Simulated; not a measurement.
Step 2 of the relaxation of W on the Ta site in bcc Ta, charge 0: positions (Å) and forces (eV/Å). These are PBE, PAW (plane waves to 420 eV) values and carry that method's errors. 4×4×4 shifted k-points, no spin polarisation. The relaxation began from host sites. No random moves were made, so the site's symmetry is held.

```
54
Lattice="9.9571 0.0000 0.0000 0.0000 9.9571 0.0000 0.0000 0.0000 9.9571" Properties=species:S:1:pos:R:3:forces:R:3 pbc="T T T"
W      0.0000     0.0000     0.0000    0.0000    0.0000    0.0000
Ta     1.5671     1.5671     1.5671    0.6536    0.6536    0.6536
Ta     0.0000     0.0000     3.3734    0.0000    0.0000   -0.1640
Ta     1.6548     1.6548     4.9785    0.1314    0.1314    0.0000
Ta     0.0000     0.0000     6.5837    0.0000    0.0000    0.1640
Ta     1.5671     1.5671     8.3900    0.6536    0.6536   -0.6536
Ta     0.0000     3.3734     0.0000    0.0000   -0.1640    0.0000
Ta     1.6548     4.9785     1.6548    0.1314    0.0000    0.1314
Ta     0.0000     3.2941     3.2941    0.0000    0.1539    0.1539
Ta     1.6561     4.9785     4.9785   -0.0030    0.0000    0.0000
Ta     0.0000     3.2941     6.6630    0.0000    0.1539   -0.1539
Ta     1.6548     4.9785     8.3023    0.1314    0.0000   -0.1314
Ta     0.0000     6.5837     0.0000    0.0000    0.1640    0.0000
Ta     1.5671     8.3900     1.5671    0.6536   -0.6536    0.6536
Ta     0.0000     6.6630     3.2941    0.0000   -0.1539    0.1539
Ta     1.6548     8.3023     4.9785    0.1314   -0.1314    0.0000
Ta     0.0000     6.6630     6.6630    0.0000   -0.1539   -0.1539
Ta     1.5671     8.3900     8.3900    0.6536   -0.6536   -0.6536
Ta     3.3734     0.0000     0.0000   -0.1640    0.0000    0.0000
Ta     4.9785     1.6548     1.6548    0.0000    0.1314    0.1314
Ta     3.2941     0.0000     3.2941    0.1539    0.0000    0.1539
Ta     4.9785     1.6561     4.9785    0.0000   -0.0030    0.0000
Ta     3.2941     0.0000     6.6630    0.1539    0.0000   -0.1539
Ta     4.9785     1.6548     8.3023    0.0000    0.1314   -0.1314
Ta     3.2941     3.2941     0.0000    0.1539    0.1539    0.0000
Ta     4.9785     4.9785     1.6561    0.0000    0.0000   -0.0030
Ta     3.2928     3.2928     3.2928    0.1308    0.1308    0.1308
Ta     4.9785     4.9785     4.9785    0.0000    0.0000    0.0000
Ta     3.2928     3.2928     6.6643    0.1308    0.1308   -0.1308
Ta     4.9785     4.9785     8.3010    0.0000    0.0000    0.0030
Ta     3.2941     6.6630     0.0000    0.1539   -0.1539    0.0000
Ta     4.9785     8.3023     1.6548    0.0000   -0.1314    0.1314
Ta     3.2928     6.6643     3.2928    0.1308   -0.1308    0.1308
Ta     4.9785     8.3010     4.9785    0.0000    0.0030    0.0000
Ta     3.2928     6.6643     6.6643    0.1308   -0.1308   -0.1308
Ta     4.9785     8.3023     8.3023    0.0000   -0.1314   -0.1314
Ta     6.5837     0.0000     0.0000    0.1640    0.0000    0.0000
Ta     8.3900     1.5671     1.5671   -0.6536    0.6536    0.6536
Ta     6.6630     0.0000     3.2941   -0.1539    0.0000    0.1539
Ta     8.3023     1.6548     4.9785   -0.1314    0.1314    0.0000
Ta     6.6630     0.0000     6.6630   -0.1539    0.0000   -0.1539
Ta     8.3900     1.5671     8.3900   -0.6536    0.6536   -0.6536
Ta     6.6630     3.2941     0.0000   -0.1539    0.1539    0.0000
Ta     8.3023     4.9785     1.6548   -0.1314    0.0000    0.1314
Ta     6.6643     3.2928     3.2928   -0.1308    0.1308    0.1308
Ta     8.3010     4.9785     4.9785    0.0030    0.0000    0.0000
Ta     6.6643     3.2928     6.6643   -0.1308    0.1308   -0.1308
Ta     8.3023     4.9785     8.3023   -0.1314    0.0000   -0.1314
Ta     6.6630     6.6630     0.0000   -0.1539   -0.1539    0.0000
Ta     8.3900     8.3900     1.5671   -0.6536   -0.6536    0.6536
Ta     6.6643     6.6643     3.2928   -0.1308   -0.1308    0.1308
Ta     8.3023     8.3023     4.9785   -0.1314   -0.1314    0.0000
Ta     6.6643     6.6643     6.6643   -0.1308   -0.1308   -0.1308
Ta     8.3900     8.3900     8.3900   -0.6536   -0.6536   -0.6536
```

The cell's energy here lies 0.59 eV above the relaxed end, reached after 4 steps.
